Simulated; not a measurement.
Consider Cl vacancy in LaCl3 (P6_3/m), charge state +1. Calculation: PBE, PAW (plane waves to 420 eV).

Settings: 64 host sites, the relaxed PBE lattice, the Γ point alone, smearing 0.01 eV, spin-restricted, no image-charge correction. No zero-point or tunnelling terms. Spin-orbit coupling is left out. The charge state is imposed; whether it is stable for some Fermi level was not computed. Forms of the defect that were not tried may lie lower.

Barriers: single points on a 2×2×2 k-point mesh shifted by half a step along c at the bands' geometries.

The step: one Cl atom jumps into the vacancy from a nearby Cl site. Atoms about the jump, Cartesian Å from the middle of the jump, before and after:

```tsv
atom	x0	y0	z0	x1	y1	z1
Cl1	-0.03	-1.00	-0.86	0.03	1.00	0.86
La2	-2.08	1.10	-1.19	-2.15	1.23	-1.10
La3	2.15	-1.23	1.10	2.08	-1.10	1.19
Cl4	-2.73	-0.63	1.10	-2.73	-0.75	1.01
Cl5	2.73	0.75	-1.01	2.73	0.63	-1.10
Cl6	-0.03	-1.00	3.05	0.01	-1.28	3.29
Cl7	-0.01	1.28	-3.29	0.03	1.00	-3.05
```

Where do these atoms stand at the saddle point, and how high is it?


```json
[
 {"atom": "Cl1", "x": "0.00", "y": "0.01", "z": "0.00"},
 {"atom": "La2", "x": "-2.22", "y": "1.21", "z": "-1.16"},
 {"atom": "La3", "x": "2.21", "y": "-1.20", "z": "1.15"},
 {"atom": "Cl4", "x": "-2.88", "y": "-0.70", "z": "1.11"},
 {"atom": "Cl5", "x": "2.87", "y": "0.71", "z": "-1.12"},
 {"atom": "Cl6", "x": "0.02", "y": "-1.14", "z": "3.20"},
 {"atom": "Cl7", "x": "-0.02", "y": "1.15", "z": "-3.21"}
]
```
It lies 0.27 eV above the start and 0.27 eV above the end. The program found a first-order saddle point.
